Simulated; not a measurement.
Ru vacancy + Hf on the Ru site (V_Ru+Hf_Ru) in hcp Ru

These are PBE, PAW (plane waves to 420 eV) values and carry that method's errors. Details: 48-site cell; 4×4×4 shifted k-points; start: the Ru site; Ru 2.66 Å away; no spin–orbit coupling; finite-size errors of tenths of an eV; the relaxation kept the symmetry of the starting site; flagged in the runs: a host that isn't quite at rest in this cell.

Neighbours after relaxation, in Å: of the emptied site: Hf 2.45, then Ru from 2.62 on; of the Hf atom: Ru 2.66, Ru 2.66, Ru 2.69, Ru 2.69, Ru 2.77, Ru 2.77, Ru 2.80, Ru 2.85 (the shell may go on).

Formation energies E_f are those of the neutral cell. Chemical conditions: host crystal and elements as references (Δμ(Ru) = 0.00 eV, Δμ(Hf) = 0.00 eV; Hf taken from its element, since no compound that bounds it was computed at this level; only phases computed here count, gases as isolated molecules at 0 K). Reference phases: Hf: hcp Hf, Ru: hcp Ru.

The name describes the start; the neighbours show where the atoms ended.

| charge | moment (μB) | largest move off a lattice site (Å) | E_f, host crystal and elements as references (eV) |
|---|---|---|---|
| 0 | not spin-polarised | 0.21 | 1.95 |

Flagged in the runs: a host that isn't quite at rest in this cell.
